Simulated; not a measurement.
Effect of tensor shear ε_xz = +0.67 % on SnO

Take SnO (space group P4/nmm, No. 129; a = 3.837 Å, c = 4.759 Å; layered, stacked along the Cartesian z axis) as the base. Axes: x, y, z lie along a, b, c of the conventional cell.

One thing is altered: a pure shear with ε_xz = ε_zx = 0.0067, atoms relaxed at fixed cell.

Method: PBE-D3(BJ) (PAW, without spin-orbit coupling). Γ-centred 12×12×10 mesh, Fermi–Dirac width 0.05 eV.

| quantity | base | changed | shift |
|---|---|---|---|
| volume per atom | 17.52 Å³ | 17.52 Å³ | 0.00 Å³ |
| shortest interatomic distance | 4.235 bohr | 4.232 bohr | -0.003 bohr |
| energy relative to the base (free energy F) | 0 meV/atom | +0.3 meV/atom | +0.3 meV/atom |
| pressure (mean of the normal stresses, compression positive) | 0.0 GPa | 0.0 GPa | 0.0 GPa |
| band gap | zero | zero | – |
| largest internal atomic displacement | – | 0.012 Å | – |
| stress (xx, yy, zz, yz, xz, xy; compression positive) (rough) | – | (0.0, 0.0, 0.0, 0.0, -0.4, 0.0) GPa | – |

Without a gap, meshes like the base's 12×12×10 leave anisotropic stresses uncertain by several tenths of a GPa, and small strain energies with them. The cells carry an imposed strain or load. Whether these cells are dynamically stable was not tested. The final runs are not spin-polarised. The zero or small gap of SnO can change with the level of theory.
